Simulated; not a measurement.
Reference: BaTiO3 (Amm2), PBEsol, rigid bands (plane waves, PAW, scalar-relativistic); axes and stresses refer to this cell.

```
CELL_PARAMETERS angstrom
      3.94984     0.00000     0.00000
      0.00000     2.82848     2.83873
      0.00000    -2.82848     2.83873
ATOMIC_POSITIONS crystal
  Ba 0.00000 0.00365 0.00365
  Ti 0.50000 0.51645 0.51645
  O  0.50000 0.98141 0.49034
  O  0.50000 0.49034 0.98141
  O  0.00000 0.48804 0.48804
```

The band gap is 2.15 eV. The electron conductivity mass is 0.87 mₑ and the electron mass along z is 1.08 mₑ.

Task: Change: functional r2SCAN on the same cell. What happens to band gap, electron conductivity mass, electron mass along z?

Result: band gap rises to 2.56 eV; electron conductivity mass grows to 0.96 mₑ; electron mass along z increases to 1.20 mₑ.

Masses are for dilute carriers at 300 K, harmonic means over directions unless an axis is named. Spin-orbit coupling is left out unless a row names it. 

BaTiO3 (Amm2) is not the form stable at room temperature and pressure; it is a metastable, high-pressure, high- or low-temperature or hypothetical form.
